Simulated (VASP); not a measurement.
## Bulk modulus of rock-salt oxides and chalcogenides of divalent metals: LDA against PBE

VASP (plane waves, PAW); cells keep the symmetry of their structure type. Static lattice, from a third-order Birch-Murnaghan fit over five volumes at each level.

Here x stands for PBE B0 and y for LDA B0.

```
solid  PBE B0 (GPa)  LDA B0 (GPa)  cut-off (eV)
-----  ------------  ------------  ------------
BaTe           28.3          34.9           520
SrTe           32.3          39.2           520
PbSe           46.5          56.3           520
PbS            52.8          62.4           520
MgSe           61.1          70.4           520
MgS            74.7          85.0           520
CaO           105.0             ?           520
```

Task: Fit y against x with a straight line, and predict the withheld value at x = 105.0.

Result: With u = x - 49, the rows have u = -20.700, -16.700, -2.500, 3.800, 12.100, 25.700. Means: u 0.28333, y 58.03. About the means, the sum of products is 1657.0 and the sum of squares of u is 1534.5; the slope is their ratio. Least squares gives y = 57.73 + 1.0798·u. Residuals (row less fit): -0.48, -0.50, 1.27, 0.57, -0.40, -0.48; standard error 0.84 (degrees of freedom: 4). The slope is 1.08 with a standard error of 0.021. At the withheld row, u = 56.000, so y = 57.73 + 1.0798 × 56.000 = 118.20 GPa. The calculation gives 128.2 GPa, 10.00 GPa above the prediction (10.7 % of the range of y in the table). The row lies outside the fitted rows, so this is an extrapolation. From the scatter of the fitted rows alone, a prediction at this place has a standard error of 1.49 GPa, so the miss is 6.7 times that.

The rows are a random draw from the solids of this series computed here; series whose standard error about the line passes 12 to 30 % of the range of y, or with no trend, aren't shown in this form.
